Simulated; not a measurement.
# A computed series for PbSe: carrier doping

The parent structure is PbSe in the rock salt structure (space group Fm-3m, No. 225; a = 6.178 Å).

Carriers are added at fixed cell with a uniform background; the Fermi–Dirac width is that of 300 K.

The values are results of r2SCAN, no spin-orbit coupling, not measurements.

Notes on the quantities. Fermi level from band edge: Fermi level relative to the doped band's edge (positive inside the band; to 0.05 eV).

| variant | Fermi level from band edge | gap between the host's bands |
|---|---|---|
| undoped | – | 0.67 eV |
| electrons 5.0×10^20 cm⁻³ | +0.40 eV | 0.66 eV |
| electrons 7.0×10^20 cm⁻³ | ? | 0.65 eV |
| electrons 1.0×10^21 cm⁻³ | +0.50 eV | 0.65 eV |
| electrons 2.0×10^21 cm⁻³ | ? | 0.63 eV |
| holes 5.0×10^20 cm⁻³ | ? | 0.68 eV |
| holes 7.0×10^20 cm⁻³ | +0.40 eV | 0.68 eV |
| holes 1.0×10^21 cm⁻³ | +0.40 eV | 0.69 eV |
| holes 2.0×10^21 cm⁻³ | +0.50 eV | ? |

Q: Complete the table.

A: 
- electrons 7.0×10^20 cm⁻³, Fermi level from band edge: +0.45 eV
- electrons 2.0×10^21 cm⁻³, Fermi level from band edge: +0.70 eV
- holes 5.0×10^20 cm⁻³, Fermi level from band edge: +0.35 eV
- holes 2.0×10^21 cm⁻³, gap between the host's bands: 0.71 eV

Charged cell with a jellium background: band edges are those of the host's band count, energies are not comparable with the neutral cell, and many-body gap narrowing is missing. Spin-orbit coupling, missing from the scalar runs, can matter with Pb. Whether these cells are dynamically stable was not tested.
